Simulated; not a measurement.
## NH2 on the 1x1 (10-10) surface of wurtzite ZnO (cut with top plane O + Zn), one in a 2x1 cell, started at the site 'bridge Zn-Zn (span 3.3 Å) #2'

Calculation: PBE (plane waves to 420 eV, PAW).

Slab: 35 atoms, 9.4 Å thick at the start under the adsorbate (thin: gaps and levels are the slab's own); k 3x4x1, smearing 0.01 eV, dipole-corrected; 16 atoms held, the rest relaxed; no symmetry held; spin-polarised, ending with about 1.0 μB a cell, a value that depends on the mesh; orders that need a larger cell were not tried, no spin-orbit, no U, no dispersion correction. Its gap by band count is narrow, 0.07 eV on this mesh, and the smearing reaches across it. At the end it is bonded to Zn. In PBE it is, or lies within 0.03 eV of, the lowest of the starts that converged.

The adsorption energy against NH3(g) − ½ H2(g) is 1.46 eV and the change of the step from the bottom to the top vacuum level, against the clean slab comes out as -1.00 eV. The energy released by relaxation is 2.69 eV, the height of the binding atom over the mean of the host atoms within 0.3 Å of the top one is 1.580 Å and the nearest host atoms of the binding atom is Zn at 1.96 Å, O at 2.67 Å, O at 3.08 Å. The largest move of a host atom is 0.49 Å and the note is in the relaxation the adsorbate left its starting site by 0.8 Å. The cost is about 2250 core-seconds (a rough figure).

A negative adsorption energy means that the adsorbate is more stable on the surface than in its reference.
